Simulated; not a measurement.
# AlP under load (space group F-43m): band-edge transport data

Consider the following.

```
CELL_PARAMETERS angstrom
      0.00000     2.61754     2.61754
      2.61754     0.00000     2.61754
      2.61754     2.61754     0.00000
ATOMIC_POSITIONS crystal
  Al 0.00000 0.00000 0.00000
  P  0.75000 0.75000 0.75000
```

Level of theory: PBEsol, rigid bands (plane waves, PAW, scalar-relativistic). Condition of this run: hydrostatic pressure 15 GPa (the target of the relaxation). Geometry: cell and atoms relaxed with PBEsol, then loaded as said.

- band gap: 1.17 eV
- electron conductivity mass (300 K, dilute): 0.30 mₑ
- hole conductivity mass (300 K, dilute): 0.57 mₑ
- effective density of states N_c (300 K): 1.4e19 cm⁻³
- effective density of states N_v (300 K): 1.1e20 cm⁻³
- density-of-states mass, electrons: 0.68 mₑ
- density-of-states mass, holes: 2.7 mₑ
- Seebeck coefficient, n-type 1e19 cm⁻³, 300 K: -251 μV/K
- best n-type power factor at 300 K for τ = 10 fs (best axis; densities from 1e16 to 1e21 cm⁻³ tried, whether or not they can be reached): 7.6 μW/(cm·K²) at 3e19 cm⁻³
- Seebeck coefficient, p-type 1e19 cm⁻³, 300 K: 408 μV/K
- best p-type power factor at 300 K for τ = 10 fs (best axis; densities from 1e16 to 1e21 cm⁻³ tried, whether or not they can be reached): 26 μW/(cm·K²) at 3e20 cm⁻³

Rigid bands; masses and Seebeck coefficients take one relaxation time τ for all states and one kind of carrier; polarons and phonon drag are left out. Spin-orbit coupling is left out; where it splits the top of the valence band, N_v and the p-type Seebeck coefficient come out somewhat high without it.
